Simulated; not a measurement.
Start of a relaxation of TiSe2 on GaS (TiSe2 octahedral (1T); facing atoms over hollows or bridges; layers strained to one cell):

```yaml
crystal:
  lattice:
    - [3.59134, 0.00000, 0.00000]
    - [-1.79567, 3.11019, 0.00000]
    - [0.00000, 0.00000, 28.84000]
  atoms:
    - { symbol: S, position: [0.66667, 0.33333, 0.31207] }
    - { symbol: Ga, position: [0.33333, 0.66667, 0.34986] }
    - { symbol: Ga, position: [0.33333, 0.66667, 0.43516] }
    - { symbol: S, position: [0.66667, 0.33333, 0.47295] }
    - { symbol: Se, position: [0.00000, 0.00000, 0.58044] }
    - { symbol: Ti, position: [0.66667, 0.33333, 0.63419] }
    - { symbol: Se, position: [0.33333, 0.66667, 0.68793] }
```

These are PBE+D3(BJ) (plane waves to 420 eV, PAW) values and carry that method's errors. No spin–orbit coupling; the runs are not spin-polarised. Its k-point mesh 15×15×1, Fermi–Dirac width 0.05 eV. A dipole correction is on.

Held fixed: the whole cell; free forces relaxed under 0.012 eV/Å.

Problem. What does it relax into, and how much energy is released?

Solution. The energy falls by 0.013 eV, and the end has space group P3m1, which the start had and the run cannot lower; the largest move of an atom within the cell is 0.084 Å (Se7).

```yaml
crystal:
  lattice:
    - [3.59134, 0.00000, 0.00000]
    - [-1.79567, 3.11019, 0.00000]
    - [0.00000, 0.00000, 28.84000]
  atoms:
    - { symbol: S, position: [0.66667, 0.33333, 0.31355] }
    - { symbol: Ga, position: [0.33333, 0.66667, 0.35142] }
    - { symbol: Ga, position: [0.33333, 0.66667, 0.43634] }
    - { symbol: S, position: [0.66667, 0.33333, 0.47408] }
    - { symbol: Se, position: [0.00000, 0.00000, 0.57990] }
    - { symbol: Ti, position: [0.66667, 0.33333, 0.63232] }
    - { symbol: Se, position: [0.33333, 0.66667, 0.68501] }
```
